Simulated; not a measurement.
Start from Zr in the hcp (Mg type) structure (space group P6_3/mmc, No. 194; a = 3.2443 Å, c = 5.1580 Å; relaxed with 0.1 eV smearing). Axes: x lies along a and z along c of the hexagonal cell.

Computed with r2SCAN, no spin-orbit coupling.

Strains are applied to the cell and any free atomic positions relax.

One change was made to it. Results:

| quantity | base | after |
|---|---|---|
| band gap | zero | zero |
| energy relative to the base (free energy F) | 0 meV/atom | +4.8 meV/atom |

Which of these changes matches the shifts?
(A) isotropic strain +4.03 %
(B) tensor shear ε_xy = −2.07 %
(C) strain tensor (xx, yy, zz, yz, xz, xy) = (−0.71, −0.48, −0.12, −1.32, −0.82, +0.10) %
(D) strain tensor (xx, yy, zz, yz, xz, xy) = (+0.88, +1.65, +2.25, −0.61, +0.34, −0.93) %

B, tensor shear ε_xy = −2.07 %. For comparison, the energy relative to the base in the other runs: strain tensor (xx, yy, zz, yz, xz, xy) = (−0.71, −0.48, −0.12, −1.32, −0.82, +0.10) % gives +3.5 meV/atom; strain tensor (xx, yy, zz, yz, xz, xy) = (+0.88, +1.65, +2.25, −0.61, +0.34, −0.93) % gives +17 meV/atom; isotropic strain +4.03 % gives +93 meV/atom.

No phonon test of stability was made. All final runs are without spin polarisation.
